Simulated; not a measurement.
```
CELL_PARAMETERS angstrom
      0.00000     2.10378     2.10378
      2.10378     0.00000     2.10378
      2.10378     2.10378     0.00000
ATOMIC_POSITIONS crystal
  Mg 0.00000 0.00000 0.00000
  O  0.50000 0.50000 0.50000
```

The numbers are results of r2SCAN, rigid bands (plane waves, PAW, scalar-relativistic), not measurements. Cell: cell and atoms relaxed with r2SCAN.

Problem. Predict the electron conductivity mass (n e² τ/σ) at 300 K, by direction if it differs.

Solution. 0.37 mₑ.

Problem. What conductivity effective mass do dilute holes have at 300 K?

Solution. 2.3 mₑ.

Problem. And the band gap?

Solution. 5.68 eV at this level; semilocal functionals usually fall short of the measured gap.

Rigid bands, one relaxation time for all states, no polarons. Spin-orbit coupling is left out.
